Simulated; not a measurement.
Data:

```
CELL_PARAMETERS angstrom
      1.25012     0.72176     3.25317
     -1.25012     0.72176     3.25317
      0.00000    -1.44352     3.25317
ATOMIC_POSITIONS crystal
  B  0.66652 0.66652 0.66652
  N  0.33348 0.33348 0.33348
```

No spin polarisation.

All numbers come from r2SCAN+rVV10 (plane waves to 500 eV, PAW, spin-orbit coupling left out). Settings: 15×15×15 k-points, 0.05 eV Fermi–Dirac smearing.

Predict the gap character and band gap.


- Gap character (in this cell's own zone, which can be folded): indirect, H₀–L (23 % along) → F
- Band gap: 4.63 eV

Gaps are Kohn–Sham eigenvalue differences; semilocal functionals usually give less than the measured gap. Relaxations can't break the symmetry they start with, and stability was not tested.

The program is a code for electronic structure.
